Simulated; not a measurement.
MgSe: uniaxial strain ε_yy = +5.74 %

Consider MgSe in the rock salt structure (space group Fm-3m, No. 225; a = 5.450 Å). Axes: x, y, z lie along the cube axes.

Now apply this change: uniaxial strain ε_yy = +5.74 %, all other strain components held at zero, atoms relaxed at fixed cell.

Computed with Kohn–Sham DFT with the PBEsol functional, run with PAW and 420 eV plane waves, no spin-orbit coupling. Settings: 10×10×10 k-points, 0.05 eV Fermi–Dirac smearing.

The volume per atom rises by 1.16 Å³, from 20.23 Å³ to 21.39 Å³ and the shortest interatomic distance remains 2.725 Å. The energy grows by 21 meV/atom and the pressure (mean of the normal stresses, compression positive) drops by 2.876 GPa (-0.01 GPa → -2.88 GPa). The band gap drops by 0.30 eV, from 1.78 eV to 1.48 eV and the gap character comes out as indirect, Γ → X. The electron mass becomes 0.45 mₑ along k, 0.24 mₑ across (at X) (base: 0.49 mₑ along k, 0.23 mₑ across (at X)) and the valence-band top at Γ (three highest levels, from the VBM) becomes 0.00, -0.25, -0.25 eV (base: 0.00, 0.00, 0.00 eV). The valley order (the lowest conduction-band minima on the path, energy above the VBM, named in the base's zone) goes from X along ⟨100⟩ 1.78 eV; Γ 2.50 eV to X along [100] 1.48 eV; X along [010] 1.72 eV; Γ 2.00 eV and the stress (xx, yy, zz, yz, xz, xy; compression positive) amounts to (-1.71, -5.21, -1.71, 0.00, 0.00, 0.00) GPa.

Final structure:

```yaml
crystal:
  lattice:
    - [0.00000, 2.88130, 2.72489]
    - [2.72489, 0.00000, 2.72489]
    - [2.72489, 2.88130, 0.00000]
  atoms:
    - { symbol: Se, position: [0.00000, 0.00000, 0.00000] }
    - { symbol: Mg, position: [0.50000, 0.50000, 0.50000] }
```

Effective masses come from finite differences of ±0.01 Å⁻¹. Along k means along the line from Γ to the band edge. No phonon test of stability was made. k-point labels follow each cell's own Brillouin zone.
